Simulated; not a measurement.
Consider a periodic stack without vacuum, zinc-blende ZnSe (1 1 1) on zinc-blende InP (1 1 1) (film strained to the substrate, started from cuts of the bulks and a machine-learned relaxation; slabs In4P4 and Se4Zn4, both 1:1 as in the bulks): substrate slab In4P4, film Se4Zn4, surface cells [[0, 1], [-1, 0]] and [[1, 0], [-1, 1]], film strained by +3.9 and +3.9 %, outermost planes In/P and Se/Zn as cut, which need not be the usual terminations. Its start:

```
InZnPSe
1.0
    4.21436     0.00000     0.00396
   -2.10718     3.64974     0.01454
   -0.50427    -1.39277    26.89830
In P Se Zn
4 4 4 4
Direct
  0.02715   0.01870   0.02922
  0.42918   0.70284   0.16204
  0.80296   0.41827   0.28957
  0.21439   0.16212   0.41637
  0.37165   0.69232   0.06451
  0.77082   0.38124   0.19365
  0.14643   0.09667   0.32112
  0.50995   0.82171   0.45442
  0.13945   0.71238   0.51814
  0.02770   0.16969   0.63484
  0.72260   0.54502   0.75512
  0.42014   0.91254   0.87529
  0.35935   0.82886   0.60795
  0.04772   0.20175   0.72596
  0.74550   0.57074   0.84499
  0.45934   0.90229   0.96632
```

The start was prepared with a machine-learned potential, and the result is one local minimum, with the in-plane cell held and forces under 0.04 eV/Å; the film can end far from its bulk form.

Method: PBE (plane waves to 420 eV, PAW). No spin–orbit coupling; the runs are not spin-polarised; PBE gaps are too small against experiment. Its k-point mesh 6×6×1, Fermi–Dirac width 0.05 eV.

Problem. Predict the relaxed interface.

Solution. 
| Quantity | Result |
|---|---|
| interface area | 15.4 Å² |
| period | 27.83 Å |
| heights between the nearest atoms of the two slabs at the two interfaces | 2.09 and 2.63 Å |
| In–Zn contacts across the interfaces within 1.22 times the sum of covalent radii | 1, mean 2.63 Å |
| P–Se contacts across the interfaces within 1.22 times the sum of covalent radii | 1, mean 2.26 Å |
| two interfaces | unlike: P faces Se at one, Zn faces In at the other |
